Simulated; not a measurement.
The reference is CuI in the zinc blende structure (space group F-43m, No. 216; a = 5.862 Å).

Level of theory: LDA (PAW; 420 eV plane waves; without spin-orbit coupling).

Strains are applied to the cell and any free atomic positions relax.

One change was made to it. Results:

| quantity | base | after |
|---|---|---|
| pressure | 0.00 GPa | 2.89 GPa |
| valley order (the lowest conduction-band minima on the path, energy above the VBM, named in the base's zone) | Γ 1.22 eV; L along ⟨111⟩ 2.12 eV; X along ⟨100⟩ 2.41 eV | Γ 1.36 eV; L along ⟨111⟩ 2.15 eV; X along ⟨100⟩ 2.30 eV |
| mean gap deformation potential ΔEg/Δln V | – | -3.2 eV |

Task: Name the change that was made.
A) isotropic strain −1.50 %
B) isotropic strain +3.00 %
C) isotropic strain −1.00 %
D) isotropic strain +2.50 %
E) isotropic strain +2.00 %

Result: A, isotropic strain −1.50 %. For comparison, the valley order in the other runs: isotropic strain +2.00 % gives Γ 1.05 eV; L along ⟨111⟩ 2.07 eV; X along ⟨100⟩ 2.53 eV; isotropic strain −1.00 % gives Γ 1.32 eV; L along ⟨111⟩ 2.14 eV; X along ⟨100⟩ 2.34 eV; isotropic strain +2.50 % gives Γ 1.01 eV; L along ⟨111⟩ 2.05 eV; X along ⟨100⟩ 2.56 eV; isotropic strain +3.00 % gives Γ 0.97 eV; L along ⟨111⟩ 2.04 eV; X along ⟨100⟩ 2.59 eV.

Spin-orbit coupling, missing from the scalar runs, can matter with I. Stability against distortions was not tested. The final runs are not spin-polarised.
